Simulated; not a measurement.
ZrAu2 (I4/mmm, No. 139; structure not from a measured cell) was calculated with PBE (plane waves, PAW).

Run with plane-wave cutoff 500 eV, scalar-relativistic PAW data made under PBE.

Computed at the level's own relaxed cell.

### Question
Estimate the volume per atom, equilibrium lattice constant a and c axis length that the calculation returns.

### Answer

- volume per atom = 19.08 Å³/atom
- equilibrium lattice constant a = 3.596 Å
- c axis length = 8.851 Å

Note: the relaxation could not lower the start's symmetry, so the cell can be a saddle point above a distorted one.

Spin–orbit coupling is not included; it can shift volumes and moduli of such heavy elements.

Computed values are for the static lattice.

Computing time: around 11 core-minutes (rough).
